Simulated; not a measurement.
Reference: LiF (Fm-3m), PBE, rigid bands (plane waves, PAW, scalar-relativistic); axes and stresses refer to this cell.

```yaml
crystal:
  lattice:
    - [0.00000, 2.00394, 2.00394]
    - [2.00394, 0.00000, 2.00394]
    - [2.00394, 2.00394, 0.00000]
  atoms:
    - { symbol: Li, position: [0.00000, 0.00000, 0.00000] }
    - { symbol: F, position: [0.50000, 0.50000, 0.50000] }
```

The hole conductivity mass is 3.6 mₑ and the Seebeck coefficient, p-type 1e19 cm⁻³ is 654 μV/K. The electron conductivity mass comes out as 0.91 mₑ.

```tsv
Change	hole conductivity mass	Seebeck coefficient, p-type 1e19 cm⁻³	electron conductivity mass
biaxial stress in (001) of -2.4 GPa (compression positive)	3.7 mₑ	639 μV/K	0.89 mₑ
biaxial stress in (001) of -3.6 GPa (compression positive)	___	___	0.88 mₑ
biaxial stress in (001) of 3.6 GPa (compression positive)	3.7 mₑ	622 μV/K	0.93 mₑ
hydrostatic pressure of -2.4 GPa (compression positive)	3.7 mₑ	___	0.89 mₑ
uniaxial stress along [001] of 3.6 GPa (compression positive)	3.6 mₑ	___	0.92 mₑ
uniaxial stress along [001] of 6 GPa (compression positive)	3.6 mₑ	603 μV/K	0.92 mₑ
```

Q: Fill in the missing entries.

A: 
- biaxial stress in (001) of -3.6 GPa (compression positive), hole conductivity mass: 3.8 mₑ
- biaxial stress in (001) of -3.6 GPa (compression positive), Seebeck coefficient, p-type 1e19 cm⁻³: 618 μV/K
- hydrostatic pressure of -2.4 GPa (compression positive), Seebeck coefficient, p-type 1e19 cm⁻³: 657 μV/K
- uniaxial stress along [001] of 3.6 GPa (compression positive), Seebeck coefficient, p-type 1e19 cm⁻³: 629 μV/K

Masses are for dilute carriers at 300 K, harmonic means over directions unless an axis is named. Seebeck coefficients are for the stated density at 300 K, with one relaxation time for all states and whether or not that doping can be reached. Spin-orbit coupling is left out unless a row names it. Stresses and pressures are the targets of the relaxation.  The structure type is held under load, also where the real crystal would transform.
